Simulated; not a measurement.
Start of a relaxation of Pb(Se,Te) alloy cell Pb2SeTe (rock salt start), prepared with a machine-learned potential:

```xyz
32
Lattice="-6.3886 6.3902 6.3902 6.3886 -6.3902 6.3902 6.3886 6.3902 -6.3902" Properties=species:S:1:pos:R:3 pbc="T T T"
Pb     6.2584     3.1952    -3.0631
Pb     6.2584    -0.0001    -0.1320
Pb     6.5237    -3.1953     3.0602
Pb     3.3294     6.2553    -3.1949
Pb     0.1350     0.0002     0.1349
Pb     3.3245     3.0631     0.0001
Pb     3.0641     0.1320     3.1950
Pb     6.2536     3.1949     3.0602
Pb     3.0593    -3.0602     6.3899
Pb    -0.1350     6.3904     0.1349
Pb     0.1302     3.1952     3.3271
Pb     3.0593     6.2553     3.1953
Pb     0.1302    -0.0001     6.2581
Pb     3.0641     3.0630     6.3903
Pb    -3.0641     6.5222     3.1949
Pb    -3.0593     3.3300     6.3899
Se     3.1739     0.0207     6.3896
Te    -3.1659     3.2226     3.1957
Te     3.2227     6.3626    -0.0006
Se     0.0204     3.1945     6.3694
Se     3.1739     3.1743     3.1957
Te     0.0284     0.0006     9.5577
Te    -0.0284     9.5846     0.0276
Se     3.2147     0.0207    -0.0006
Se    -0.0204     6.3908     3.2158
Te     3.1660    -3.1675     3.1957
Te     9.5546    -0.0275    -0.0006
Te     0.0284     3.1945     0.0276
Se     3.2147     3.1743    -3.1945
Se     0.0204     0.0006     3.2158
Se     6.3682     3.1945    -0.0207
Te     6.3603     0.0006     3.1675
```

Method: PBE (plane waves to 420 eV, PAW). No spin–orbit coupling. Its k-point mesh 3×3×3, Fermi–Dirac width 0.01 eV.

Held fixed: nothing of the cell; free forces relaxed under 0.03 eV/Å.

Question: What does it relax into, and how much energy is released?

Answer: The energy falls by 0.225 eV, and the end has space group I4_1/a, which the start had and the run cannot lower.

```xyz
32
Lattice="-6.3905 6.4045 6.4045 6.3905 -6.4045 6.4045 6.3905 6.4045 -6.4045" Properties=species:S:1:pos:R:3 pbc="T T T"
Pb     6.3242     3.1989    -3.1338
Pb     6.3242     0.0033    -0.0684
Pb     6.4875    -3.2030     3.1074
Pb     3.2923     6.3096    -3.2015
Pb     0.0970     0.0007     0.0949
Pb     3.2616     3.1338    -0.0033
Pb     3.1289     0.0684     3.2056
Pb     6.2935     3.2015     3.1074
Pb     3.0982    -3.1074     6.4038
Pb    -0.0970     6.4053     0.0949
Pb     0.0663     3.1989     3.2707
Pb     3.0982     6.3096     3.2030
Pb     0.0663     0.0033     6.3361
Pb     3.1289     3.1338     6.4012
Pb    -3.1289     6.4730     3.2056
Pb    -3.0982     3.2972     6.4038
Se     3.1808     0.0149     6.4058
Te    -3.1967     3.1998     3.2032
Te     3.1938     6.4070    -0.0009
Se     0.0145     3.2035     6.3896
Se     3.1808     3.1874     3.2010
Te    -0.0015     0.0009     9.6093
Te     0.0015     9.6059    -0.0025
Se     3.2097     0.0149     0.0012
Se    -0.0145     6.4033     3.2171
Te     3.1967    -3.2047     3.2032
Te     9.5872     0.0025    -0.0009
Te    -0.0015     3.2014    -0.0025
Se     3.2097     3.1874    -3.2035
Se     0.0145    -0.0012     3.2171
Se     6.3760     3.2035    -0.0149
Te     6.3920     0.0009     3.2047
```
